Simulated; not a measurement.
# Amorphous gallium oxide (Ga₂₈O₄₂)

The cell was made by melting and quenching with the CHGNet potential and then relaxed with DFT. O atoms were pushed apart under 1.9 Å during the dynamics, to hinder bonds among them. The hot cell started wider than the set density and was brought back towards it in steps. It is the lowest in DFT energy of 2 quenches. It is a model cell: composition and starting density were chosen by hand, and all elements were melted together. No dispersion term was used.

Methods: PBE, scalar-relativistic without spin-orbit coupling; r2SCAN, scalar-relativistic without spin-orbit coupling; HSE06, scalar-relativistic without spin-orbit coupling; PBE0, scalar-relativistic without spin-orbit coupling. Geometry, pressure, stress and energy are those of the PBE run. Its sampling: a 2×2×2 Γ-centred mesh; Fermi-Dirac width 0.02 eV; no spin polarisation. Other functionals are single points at the zone centre (r2SCAN at 500 eV; exact exchange cut at the cell's faces), free to take moments where seeds were set. At PBE the levels at the filled edge of the gap are localised (band-tail or defect states), and the nearest spread-out levels lie 2.1 eV apart at the zone centre.

- Number of atoms in the cell = 70
- Density (volume relaxed, without dispersion) = 4.71 g/cm³
- Volume per atom = 13.22 Å^3
- Pressure on a 2×2×2 Γ-centred mesh = 0.04 GPa
- Largest force and stress component on that mesh (the relaxation ran on the zone centre alone) = 0.06 eV/Å and 0.1 GPa
- Energy relative to beta Ga2O3 (lowest mix at this level among the phases computed, not always the ambient ones) = 13.0 kJ/mol of atoms
- Level gap on a 2×2×2 Γ-centred mesh (PBE) = 1.42 eV
- Level gap at the zone centre (PBE) = 1.42 eV
- Level gap at the zone centre (r2SCAN) = 1.89 eV
- Level gap at the zone centre (HSE06) = 2.99 eV
- Level gap at the zone centre (PBE0) = 3.73 eV

Cut-offs for bonds: Ga-Ga 2.68 Å, Ga-O 2.40 Å, O-O 1.58 Å. Two cations that share two anions don't count as bonded, nor two that share one unless they lie closer than Ga-Ga 2.61 Å.

```
Quantity                                                          Result
---------------------------------  -------------------------------------
Mean coordination of Ga by anions   4.36 (20 with 4, 6 with 5, 2 with 6)
Mean coordination of O                        2.90 (4 with 2, 38 with 3)
Mean Ga-O bond                     1.921 Å (spread 0.091 Å, 122 counted)
Bond angle at Ga                               mean 107.8°, spread 20.9°
```

Its density started from a set value of 4.70 g/cm³. Cooling (nominally 350 K/ps over its main leg) ran many orders faster than in experiment, which tends to leave more defects and strain. Values belong to this one cell and scatter from quench to quench. Volume and shape were free in the relaxation.
